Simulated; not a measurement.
The parent structure is MgTe in the wurtzite structure (space group P6_3mc, No. 186; a = 4.5089 Å, c = 7.3377 Å).

Structures relaxed with LDA, spin-orbit coupling left out.

Base:

Simulated powder pattern, Co Kα, λ = 1.79026 Å (kinematic, ideal powder, no thermal factors, no anomalous dispersion; the 8 strongest lines at most, above 2 %, up to 2θ = 90°):

```tsv
2θ (°)	I/Imax (%)	hkl
26.50	46	(100)
28.24	37	(002)
30.10	100	(101)
39.12	24	(102)
46.79	40	(110)
51.17	42	(103)
55.55	34	(112)
56.64	17	(201)
```

It is then changed as follows: an isotropic linear strain of −2.40 %; the atoms relax in the strained cell.

After the change:

Simulated powder pattern, Co Kα, λ = 1.79026 Å (kinematic, ideal powder, no thermal factors, no anomalous dispersion; the 8 strongest lines at most, above 2 %, up to 2θ = 90°):

```csv
2θ (°),d (Å),I/Imax (%),hkl
27.17,3.811,46,(100)
28.95,3.581,37,(002)
30.86,3.364,100,(101)
40.12,2.610,23,(102)
48.01,2.200,39,(110)
52.52,2.023,41,(103)
57.04,1.875,34,(112)
58.17,1.841,17,(201)
```

The indices refer to the base's conventional cell; one index is shown for lines that coincide.

No phonon test of stability was made.
